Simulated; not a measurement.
**Mg on the Ga site + 1 H (beta Ga2O3 host)**

Level of theory: PBE, PAW (plane waves to 420 eV). Cell and caveats: 120-site cell; 2×2×2 shifted k-points; start: the Ga(1,4-fold) site; H at the bond centre; not converged in cell size; flagged in the runs: a host whose relaxation on this sampling wasn't shown to rest.

Neighbours after relaxation, in Å: of the Mg atom: O 1.93, O 1.93, O 1.93, O 2.32, O 2.32, H 2.35, O 2.42; of the H atom: O 0.98, O 2.23, O 2.23, Mg 2.35, Ga 2.46, Ga 2.46.

Formation energies E_f are those of the neutral cell. Chemical conditions: O-rich (Δμ(Ga) = -4.56 eV, Δμ(Mg) = -5.37 eV, Δμ(H) = -1.25 eV, bounded by rock-salt MgO, H2O molecule; only phases computed here count, gases as isolated molecules at 0 K). Reference phases: Ga: alpha gallium, H: H2 molecule in a box, Mg: hcp Mg.

```tsv
charge	moment (μB)	point group	largest move off a lattice site (Å)	E_f, O-rich (eV)
0	not spin-polarised	Cs	1.27	0.92
```

Point groups are those of the whole cell at tolerances of 0.03 and 0.1 Å ("near" where only the looser one holds); none is given for unsettled states.

No other site or start that was run ended lower by more than 0.1 eV.

Flagged in the runs: a host whose relaxation on this sampling wasn't shown to rest.
